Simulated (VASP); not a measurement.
**Be2C: stress against strain**

Be2C (antifluorite, Fm-3m, 6.761 Å³/atom and stress up to 0.18 GPa in the relaxed cell, cube axes along x, y and z) under an equal strain ε along x and y, with z held. PBE in VASP (plane waves, PAW), 600 eV, 12×12×12 Γ-centred mesh, Gaussian smearing 0.05 eV; ions are relaxed, or left where forces stay under 0.02 eV/Å, within the symmetry of each cell. Stress is positive for a compressed cell.

Here s stands for strain and y for stress xx.

| strain (%) | stress xx (GPa) |
|---|---|
| -1.50 | 9.55 |
| -1.00 | 6.30 |
| -0.50 | 3.18 |
| 0.00 | 0.18 |
| 0.50 | -2.72 |
| 1.00 | -5.49 |
| 1.50 | -8.15 |
| 3.00 | ? |

Problem. Fit y against s with a straight line, and predict the withheld value at s = 3.00.

Solution. Means: s 0, y 0.407. About the means, the sum of products is -41.290 and the sum of squares of s is 7.0000; the slope is their ratio. Least squares gives y = 0.407 - 5.8986·s. Residuals (row less fit): 0.295, -0.006, -0.176, -0.227, -0.178, 0.002, 0.291; standard error 0.239 (degrees of freedom: 5). The slope gives the elastic constants C11 + C12 = 590 ± 9 GPa (± standard error of the fit, which holds the terms cut off). At the withheld row, y = 0.407 - 5.8986 × 3.0 = -17.289 GPa. The calculation gives -15.54 GPa, 1.749 GPa above the prediction (7.0 % of the range of y in the table). The row lies outside the fitted rows, so this is an extrapolation. From the scatter of the fitted rows alone, a prediction at this place has a standard error of 0.373 GPa, so the miss is 4.7 times that.

A polynomial of degree 2 through the 12 other runs of the series gives -15.45 there, so most of the miss is curvature that the fit leaves out. Rows are the converged runs of the series near zero and its far end, less any whose ions stayed unrelaxed beside relaxed ones; series whose fitted rows scatter by over a few per cent of the range, as at a crossing or softening among them, aren't shown in this form. Most that stay on the fit to the last digits aren't either.
